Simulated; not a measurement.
The parent structure is PbTiO$_{3}$ (space group P4mm, No. 99; a = 3.838 Å, c = 4.785 Å). This is the cell relaxed with PBE, which strongly overestimates the tetragonal elongation of PbTiO$_{3}$; the real crystal is much closer to cubic.

Calculations: PBE (PAW, scalar-relativistic without spin-orbit coupling), earlier PAW set.

Before the change:

| Property | Value |
|---|---|
| Pressure | -0.01 GPa |
| Hole mass | 0.43, 0.61, 0.99 mₑ (at X) |

It is then changed as follows: every lattice vector is stretched by 5.83 %, atoms relaxed at fixed cell.

Question: What happens to the pressure, hole mass and energy relative to the base?

Answer: The pressure (mean of the normal stresses, compression positive) decreases by 8.04 GPa, from -0.01 GPa to -8.05 GPa; the hole mass (principal values) goes from 0.43, 0.61, 0.99 mₑ (at X) to 0.79, 0.83, 1.3 mₑ (at X); the energy grows by 80 meV/atom.

Spin-orbit coupling, missing from the scalar runs, can matter with Pb. The levels and masses belong to the bands next to the band gap. Only the stretched cell carries an imposed strain; the base is relaxed. Masses are band curvatures over ±0.01 Å⁻¹ around the edge. Stability against distortions was not tested. The final runs are not spin-polarised.
